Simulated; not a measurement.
Step 3 of the relaxation of O on the N site + 1 H in beta Si3N4, charge +1: positions (Å) and forces (eV/Å). Method: PBE, PAW (plane waves to 420 eV). 2×2×2 shifted k-points, spin-polarised from a moment of 1 μB. The relaxation began from the geometry relaxed at the charge before, with small random moves. Other starts of this defect can end lower.

```
85
Lattice="7.6637 0.0000 0.0000 0.0000 13.2739 0.0000 0.0000 0.0000 8.7798" Properties=species:S:1:pos:R:3:forces:R:3 pbc="T T T"
Si     0.2071     2.5655     0.7708    0.2128   -0.0838    0.0604
Si     1.4737     5.5016     0.7588    0.2333    0.4206   -0.0378
Si     1.6040     8.1783     2.2183   -0.0219    0.2279   -0.1036
Si     2.2271    11.7229     0.7553   -0.0691   -0.1655    0.0352
Si     2.4621     1.1374     2.2250    0.0432   -0.1945    0.0097
Si     3.6480     3.9138     2.2107   -0.0806   -0.0680   -0.1880
Si     4.0501     9.3241     0.7537   -0.1125    0.0197    0.0365
Si     5.2185    12.0930     0.7521   -0.0694   -0.1926    0.0671
Si     5.4324     1.4935     2.2149   -0.0548   -0.1575    0.2503
Si     5.9797     5.1387     0.7644   -0.0320    0.4539    0.1616
Si     6.2714     7.8152     2.2199    0.3171    0.0850    0.0503
Si     7.4483    10.5804     2.2160    0.0735   -0.1746    0.0184
O     -0.0263     4.3928     0.7336   -0.1902   -0.0855    0.0658
N      0.0038     8.8483     2.2158   -0.1076   -0.0067   -0.0158
N      1.0412     2.1675     2.2261   -0.0562    0.1387   -0.0138
N      1.3856    11.2705     2.2181    0.0468    0.1379    0.0189
N      1.4365     6.4322     2.2096   -0.0149   -0.2282    0.3271
N      2.4170     0.1881     0.7588   -0.0409    0.1577   -0.0083
N      2.4486     8.6190     0.7534    0.0746   -0.0911   -0.0672
N      2.8275     4.4254     0.7523    0.1580   -0.1171   -0.0572
N      3.8440     2.1936     2.2254    0.0227    0.0755   -0.0636
N      3.8284    11.0459     0.7542    0.0760    0.0707   -0.0286
N      4.8583     8.8202     2.2200   -0.0657   -0.0672   -0.0450
N      5.2158     4.6852     2.2350   -0.0310   -0.2957    0.0265
N      5.2399    13.0411     2.2207    0.0573    0.1437   -0.1206
N      6.2765     6.8474     0.7592   -0.2394   -0.3105   -0.2062
N      6.2726     1.9408     0.7517   -0.0548   -0.0089   -0.0753
N      6.6311    11.0679     0.7529   -0.0444    0.1384   -0.0155
Si     0.2127     2.6863     3.6767   -0.0896   -0.2614    0.0270
Si     1.4197     5.4622     3.6738   -0.1217    0.2225   -0.2008
Si     1.6059     8.1853     5.1373   -0.0502    0.1834   -0.0810
Si     2.2285    11.7198     3.6853   -0.1018   -0.1009   -0.0662
Si     2.4575     1.1358     5.1420    0.0477   -0.1321   -0.0015
Si     3.6288     3.9196     5.1233   -0.0160   -0.2127    0.0799
Si     4.0453     9.3240     3.6816   -0.0027    0.0051    0.0096
Si     5.2174    12.0884     3.6797    0.0726   -0.0910    0.0677
Si     5.4338     1.4996     5.1318    0.0173   -0.0817   -0.0801
Si     6.0766     5.1190     3.6791    0.2243    0.3220    0.0915
Si     6.2821     7.8121     5.1347    0.0989    0.1032   -0.0760
Si     7.4479    10.5786     5.1426    0.0100   -0.0383   -0.0202
N      0.0146     4.4192     3.7146   -0.0559   -0.0691   -0.0876
N      0.0037     8.8512     5.1402    0.0216   -0.0808    0.0507
N      1.0321     2.1735     5.1351    0.0849    0.0537    0.0592
N      1.3785    11.2781     5.1455    0.0824    0.0458    0.0121
N      1.4290     6.4308     5.1271    0.0574   -0.1103    0.0659
N      2.4168     0.1823     3.6857    0.0268    0.1334   -0.0011
N      2.4460     8.6278     3.6771    0.0319   -0.1055    0.0919
N      2.8128     4.4247     3.6685    0.0606    0.0068    0.0871
N      3.8411     2.1962     5.1387   -0.0374    0.1229    0.0010
N      3.8300    11.0454     3.6829    0.0249    0.0318    0.0176
N      4.8587     8.8060     5.1393   -0.0603    0.0311    0.0564
N      5.2324     4.6420     5.1288   -0.1738   -0.0935   -0.0173
N      5.2586    13.0474     5.1419   -0.0606    0.0192    0.0189
N      6.2886     6.8466     3.6787   -0.2038   -0.1708    0.0338
N      6.2925     1.9540     3.6756   -0.0221    0.1887   -0.0838
N      6.6337    11.0688     3.6785   -0.0594    0.0750    0.0386
Si     0.2160     2.5651     6.5937    0.0023    0.0145   -0.1839
Si     1.4975     5.5213     6.5822    0.0449    0.0628    0.0945
Si     1.6084     8.1854     8.0658   -0.0880    0.1689    0.1164
Si     2.2291    11.7192     6.6056   -0.1300   -0.0389    0.0150
Si     2.4606     1.1327     8.0753    0.1672   -0.2144   -0.0842
Si     3.6482     3.9095     8.0812   -0.1262   -0.1314    0.1276
Si     4.0453     9.3217     6.6010    0.0613   -0.0121   -0.0595
Si     5.2173    12.0848     6.6025    0.0586   -0.0601   -0.1027
Si     5.4293     1.4838     8.0715   -0.2228   -0.0353   -0.0882
Si     5.9777     5.1540     6.5820    0.3266    0.3136   -0.0812
Si     6.2679     7.8119     8.0722    0.3250    0.1671    0.0918
Si     7.4460    10.5762     8.0707    0.0788   -0.1290    0.0078
N      0.0163     4.4102     6.7211   -0.1512   -0.0898    0.0558
N      0.0021     8.8428     8.0733   -0.0765   -0.0201   -0.0479
N      1.0300     2.1568     8.0708   -0.1288    0.1517    0.0151
N      1.3814    11.2745     8.0718    0.0843    0.0922   -0.0473
N      1.4419     6.4291     8.0627    0.0203   -0.0706   -0.1666
N      2.4215     0.1866     6.6061   -0.0679    0.0971    0.0206
N      2.4470     8.6206     6.5997    0.0643   -0.0679    0.0001
N      2.8336     4.4301     6.6003    0.0319    0.0703   -0.0121
N      3.8405     2.1922     8.0620    0.0465    0.0464    0.0552
N      3.8299    11.0430     6.6004    0.0034    0.0200    0.0137
N      4.8579     8.8187     8.0674   -0.1069   -0.0617   -0.0268
N      5.2284     4.6635     8.0609   -0.1082   -0.1144   -0.1513
N      5.2323    13.0381     8.0621    0.1229    0.1083    0.0749
N      6.2650     6.8528     6.6018   -0.1527   -0.2584    0.0162
N      6.2699     1.9591     6.6035    0.1277    0.0222    0.1175
N      6.6336    11.0652     6.6074   -0.0904    0.0967   -0.0182
H      0.0103     4.4027    -1.0126    0.0473    0.0526    0.0737
```

The cell's energy here lies 0.57 eV above the relaxed end, reached after 15 steps.
